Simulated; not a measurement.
# Alloy series in Se

The reference is Se (space group P3_121, No. 152; a = 4.506 Å, c = 4.991 Å; made of chains).

The other end (x = 1) is Te (space group P3_121, No. 152; made of chains): 36.43 Å³/atom, gap 0.54 eV.

Te replaces a fraction x of Se; each row is one arrangement (x, atoms in the cell, starting space group or random), fully relaxed.

The values are results of plane-wave PAW DFT at the r2SCAN level (unnamed code 500 eV), no spin-orbit coupling, not measurements.

Notes on the quantities. gap character: in this cell's own zone, which can be folded; deviation of the volume from the linear: Vegard-type) interpolation.

```csv
case,gap character,deviation of the volume from the linear,band gap,shortest interatomic distance
base,–,–,1.33 eV,2.375 Å
"x(Te) = 0.333, 6 atoms, P1","indirect, Y → k = (0.286, -1/2, 0) in the run's primitive reciprocal basis",-0.9 %,…,2.398 Å
"x(Te) = 0.333, 6 atoms, C2 (arrangement A)","indirect, Y₂ → C₂",-0.9 %,1.03 eV,2.385 Å
"x(Te) = 0.5, 6 atoms, P1","indirect, k = (0.143, -1/2, 0) → k = (0.286, -1/2, 0) in the run's primitive reciprocal basis",-1.5 %,0.90 eV,2.413 Å
"x(Te) = 0.667, 6 atoms, P1","direct at k = (0.286, -1/2, 0) in the run's primitive reciprocal basis",-0.4 %,0.78 eV,2.596 Å
"x(Te) = 0.667, 6 atoms, P2","indirect, E → C₂–Y₂ (38 % along)",+0.3 %,0.50 eV,2.425 Å
"x(Te) = 0.833, 6 atoms, C2","indirect, Γ–C (40 % along) → Γ–C (60 % along)",-0.3 %,0.67 eV,2.612 Å
```

Question: Complete the table.

Answer: 
- x(Te) = 0.333, 6 atoms, P1, band gap: 0.82 eV

Each cell is one ordered arrangement of few atoms, which overstates ordering effects compared with a random alloy. With Te present, leaving out spin-orbit coupling can change the band edges. No phonon test of stability was made. No dispersion term is included, though the crystal is made of layers, chains or molecules, so its spacings can come out too wide. k-point labels follow each cell's own Brillouin zone.
